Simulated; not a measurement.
Consider this model of amorphous Ge20S40.

```yaml
crystal:
  lattice:
    - [11.72729, 0.83131, -0.61933]
    - [0.83131, 12.26880, -0.42926]
    - [-0.61933, -0.42926, 11.46222]
  atoms:
    - { symbol: Ge, position: [0.25544, 0.62060, 0.38236] }
    - { symbol: Ge, position: [0.09971, 0.15207, 0.61960] }
    - { symbol: Ge, position: [0.15718, 0.93975, 0.81481] }
    - { symbol: Ge, position: [0.33881, 0.84332, 0.26142] }
    - { symbol: Ge, position: [0.56561, 0.64030, 0.38434] }
    - { symbol: Ge, position: [0.68127, 0.65769, 0.93955] }
    - { symbol: Ge, position: [0.82408, 0.15702, 0.84273] }
    - { symbol: Ge, position: [0.29672, 0.04478, 0.07329] }
    - { symbol: Ge, position: [0.23033, 0.51154, 0.69892] }
    - { symbol: Ge, position: [0.87778, 0.34410, 0.23125] }
    - { symbol: Ge, position: [0.25944, 0.11758, 0.35783] }
    - { symbol: Ge, position: [0.01257, 0.53220, 0.44974] }
    - { symbol: Ge, position: [0.58492, 0.04640, 0.93111] }
    - { symbol: Ge, position: [0.86952, 0.41743, 0.98083] }
    - { symbol: Ge, position: [0.73208, 0.09477, 0.22708] }
    - { symbol: Ge, position: [0.53486, 0.04285, 0.33334] }
    - { symbol: Ge, position: [0.57616, 0.57117, 0.11385] }
    - { symbol: Ge, position: [0.53017, 0.51873, 0.64184] }
    - { symbol: Ge, position: [0.63107, 0.35295, 0.40109] }
    - { symbol: Ge, position: [0.22764, 0.73110, 0.94247] }
    - { symbol: S, position: [0.72637, 0.79392, 0.82724] }
    - { symbol: S, position: [0.18277, 0.96092, 0.30089] }
    - { symbol: S, position: [0.55444, 0.19683, 0.23753] }
    - { symbol: S, position: [0.65288, 0.61378, 0.56526] }
    - { symbol: S, position: [0.17705, 0.26626, 0.76948] }
    - { symbol: S, position: [0.86928, 0.32258, 0.80651] }
    - { symbol: S, position: [0.33339, 0.84788, 0.87730] }
    - { symbol: S, position: [0.30315, 0.32898, 0.69508] }
    - { symbol: S, position: [0.09336, 0.10714, 0.91122] }
    - { symbol: S, position: [0.89667, 0.16378, 0.27227] }
    - { symbol: S, position: [0.16762, 0.46288, 0.36506] }
    - { symbol: S, position: [0.13289, 0.22760, 0.45644] }
    - { symbol: S, position: [0.42527, 0.07741, 0.47847] }
    - { symbol: S, position: [0.05354, 0.81336, 0.86759] }
    - { symbol: S, position: [0.18008, 0.97490, 0.63049] }
    - { symbol: S, position: [0.01530, 0.36848, 0.12016] }
    - { symbol: S, position: [0.27987, 0.70197, 0.14243] }
    - { symbol: S, position: [0.48894, 0.49063, 0.30479] }
    - { symbol: S, position: [0.47153, 0.92626, 0.18053] }
    - { symbol: S, position: [0.95046, 0.07569, 0.98685] }
    - { symbol: S, position: [0.40671, 0.12716, 0.94966] }
    - { symbol: S, position: [0.90551, 0.15271, 0.57475] }
    - { symbol: S, position: [0.25597, 0.54946, 0.89716] }
    - { symbol: S, position: [0.43464, 0.78757, 0.43151] }
    - { symbol: S, position: [0.34121, 0.61317, 0.60971] }
    - { symbol: S, position: [0.86558, 0.04241, 0.68355] }
    - { symbol: S, position: [0.67458, 0.68172, 0.25337] }
    - { symbol: S, position: [0.63829, 0.19809, 0.86661] }
    - { symbol: S, position: [0.86358, 0.42932, 0.40960] }
    - { symbol: S, position: [0.95023, 0.69988, 0.38960] }
    - { symbol: S, position: [0.04053, 0.54502, 0.64966] }
    - { symbol: S, position: [0.72143, 0.99011, 0.38067] }
    - { symbol: S, position: [0.56784, 0.52982, 0.83443] }
    - { symbol: S, position: [0.53831, 0.34468, 0.56983] }
    - { symbol: S, position: [0.10529, 0.75514, 0.45125] }
    - { symbol: S, position: [0.72350, 0.39045, 0.09448] }
    - { symbol: S, position: [0.58213, 0.90431, 0.79100] }
    - { symbol: S, position: [0.28875, 0.20681, 0.20843] }
    - { symbol: S, position: [0.87638, 0.58707, 0.93825] }
    - { symbol: S, position: [0.72755, 0.97599, 0.06793] }
```

Methods: PBE, scalar-relativistic without spin-orbit coupling; r2SCAN, scalar-relativistic without spin-orbit coupling. Neutral PBE cell, which sets geometry, pressure and energy: sampling: a 2×2×2 Γ-centred mesh; Fermi-Dirac width 0.05 eV; no spin polarisation.

Preparation: random packing, a CHGNet melt and quench, and a DFT relaxation. The hot cell started wider than the set density and was brought back towards it in steps. It is the lowest in DFT energy of 4 quenches. It is a model cell: composition and starting density were chosen by hand, and all elements were melted together. No dispersion term was used. Its density started from a set value of 2.78 and ended at 2.78 g/cm³. The simulated quench (nominally 86 K/ps over its main leg) is rapid and tends to freeze in more defects than a deposited or slowly cooled glass has. One small periodic cell is one sample of the glass; other quenches scatter about these values. The volume was held where the preparation left it and the shape relaxed. Cycles of charging lowered its energy after that relaxation.

### Question
Give the pressure, the energy against reference phases and the spacing of the highest filled and lowest empty levels.

### Answer

```json
{
 "Pressure on a 2×2×2 Γ-centred mesh": "0.89 GPa",
 "Largest force and stress component on that mesh (the relaxation ran on one k-point at (1/4, 1/4, 1/4))": "0.03 eV/Å and 1.1 GPa",
 "Energy relative to GeS2 (I-42d) (lowest mix at this level among the phases computed, not always the ambient ones)": "0.115 eV/atom",
 "Level gap on a 2×2×2 Γ-centred mesh (PBE)": "0.89 eV",
 "Level gap at the zone centre (PBE)": "0.96 eV",
 "Level gap at the zone centre (r2SCAN)": "1.20 eV",
 "Distance between the nearest levels spread over more than a fifth of the atoms or a third of the atoms of their main element (six at least) (PBE, zone centre)": "1.48 eV"
}
```

### Question
At PBE and the zone centre, how localised are the states just below and above the Fermi level (participation number: the atoms over which a state spreads)?

### Answer
The highest filled state is spread over 7.3 atoms' worth, largest on S55, with weights by element (charge in smoothed Voronoi cells) S 0.76, Ge 0.24. The lowest empty state is spread over 27.7 atoms' worth, largest on S37, with weights by element (charge in smoothed Voronoi cells) S 0.69, Ge 0.31.

At PBE the levels at the filled edge of the gap are localised (band-tail or defect states), and the nearest spread-out levels lie 1.5 eV apart at the zone centre.

Neighbours within Ge-Ge 2.85 Å, Ge-S 2.56 Å, S-S 2.39 Å count as bonded.

Added carriers, by PBE, scalar-relativistic without spin-orbit coupling on one k-point at (1/4, 1/4, 1/4). Charged cells keep the cell fixed and stand in a uniform background, with no image correction, at a width of 0.01 eV; where the count is odd the moment is locked at 1 μB, unless the neutral cell bore moments. Each starts from the undistorted neutral geometry alone. PBE's self-interaction favours spread-out carriers, so it can miss traps that a hybrid finds.

### Question
What happens at PBE when the cell takes an extra electron and the atoms relax?

### Answer
Relaxation lowers the charged cell by 0.48 eV. The largest moves are S44 0.63 Å, S24 0.60 Å, S31 0.45 Å, Ge19 0.44 Å. The level that holds the added charge spreads over 12.4 atoms' worth, most on Ge4 (weight 0.17): a partly localised carrier. No bond crosses its cut-off with a change of over 0.15 Å. Made neutral again at that geometry, the cell lies +0.50 eV from the neutral start (a closed shell was imposed there, with levels 0.45 eV apart, so this is an upper bound).

### Question
What happens at PBE when the cell takes a hole and the atoms relax?

### Answer
Relaxation lowers the charged cell by 0.25 eV. The largest moves are S50 0.32 Å, Ge1 0.28 Å, S38 0.28 Å, S31 0.20 Å. The level that was emptied spreads over 9.6 atoms' worth, most on S55 (weight 0.19): a partly localised carrier. Bonds formed: Ge1-S45. Made neutral again at that geometry, the cell lies +0.28 eV from the neutral start (a closed shell was imposed there, with levels 0.54 eV apart, so this is an upper bound).
